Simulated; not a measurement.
A structure of WS2 on WS2 on WS2 (WS2 trigonal-prismatic (1H); facing atoms over hollows or bridges) off equilibrium:

```
CELL_PARAMETERS angstrom
      3.15936     0.00000     0.00000
     -1.57968     2.73608     0.00000
      0.00000     0.00000    33.62000
ATOMIC_POSITIONS crystal
  S  0.66667 0.33333 0.26770
  W  0.33333 0.66667 0.31440
  S  0.66667 0.33333 0.36109
  S  0.00000 0.00000 0.45330
  W  0.66667 0.33333 0.50000
  S  0.00000 0.00000 0.54670
  S  0.33333 0.66667 0.63891
  W  0.00000 0.00000 0.68560
  S  0.33333 0.66667 0.73230
```

Computed with PBE+D3(BJ) (plane waves to 420 eV, PAW). Scalar-relativistic, without spin–orbit coupling. Its k-point mesh 12×12×1, Fermi–Dirac width 0.01 eV. A dipole correction is on.

Q: What forces act on the atoms (eV/Å, in the order given)?

A: 
```json
[
 {"atom": "S1", "Fx": "0.000", "Fy": "0.000", "Fz": "-0.113"},
 {"atom": "W2", "Fx": "0.000", "Fy": "0.000", "Fz": "0.064"},
 {"atom": "S3", "Fx": "0.000", "Fy": "0.000", "Fz": "0.125"},
 {"atom": "S4", "Fx": "0.000", "Fy": "0.000", "Fz": "-0.125"},
 {"atom": "W5", "Fx": "0.000", "Fy": "0.000", "Fz": "0.014"},
 {"atom": "S6", "Fx": "0.000", "Fy": "0.000", "Fz": "0.111"},
 {"atom": "S7", "Fx": "0.000", "Fy": "0.000", "Fz": "-0.135"},
 {"atom": "W8", "Fx": "0.000", "Fy": "0.000", "Fz": "-0.050"},
 {"atom": "S9", "Fx": "0.000", "Fy": "0.000", "Fz": "0.109"}
]
```
